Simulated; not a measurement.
V2GeC (P6_3/mmc), the program with PBEsol, DFPT electron-phonon coupling, linearised Boltzmann equation: phonon-limited resistivity 20.7 μΩ·cm at 300 K along x (a = (2.97, 0.00, 0.00) Å; b = (-1.48, 2.57, 0.00) Å; c = (0.00, 0.00, 12.07) Å), 29.6 μΩ·cm at 400 K, current-weighted mean free path 5.1 nm, Drude plasma energy 4.75 eV.

Problem. Estimate the resistivity of a 40 nm square wire with diffuse walls from ρ ≈ ρ₀(1 + 3ℓ/4d).

Solution. 1 + 0.75 × 5.1/40 = 1.10, so ρ ≈ 22.7 μΩ·cm and a line 1 μm long has 142 Ω. The formula is the free-electron limit for d well above ℓ; grain boundaries add to it.

Problem. What is the classical skin depth at 10 GHz (nonmagnetic, μ₀ = 1.257×10⁻⁶ H/m)?

Solution. δ = √(ρ/(π f μ₀)) = 2290 nm.

Problem. What temperature coefficient of resistance follows, and how does it compare with 1/T?

Solution. (ρ₄₀₀ − ρ₃₀₀)/(100 K × ρ₃₀₀) = 4.30×10⁻³ K⁻¹, against 1/T = 3.33×10⁻³ K⁻¹ for a resistivity proportional to T. It lies higher because phonons are still being populated at 300 K; impurities would add a constant and lower it.

A metal at this level (no band gap). Only scattering by harmonic phonons is included (no impurities, grain boundaries, electron-electron scattering or thermal expansion). Spin-orbit coupling is left out. Halving the electron mesh (32x32x8) moves the resistivity by up to 1 % at 300 K, the mean free path by up to 3 %. Smearing 0.20 eV; phonons on a 5x5x2 q mesh, which this run doesn't test.

Computed structure with no diffraction record at hand here (it may be known, metastable or hypothetical): V2GeC (P6_3/mmc). Treated as nonmagnetic (a ferromagnetic start lost its moment, other orders weren't tried): V2GeC (P6_3/mmc).
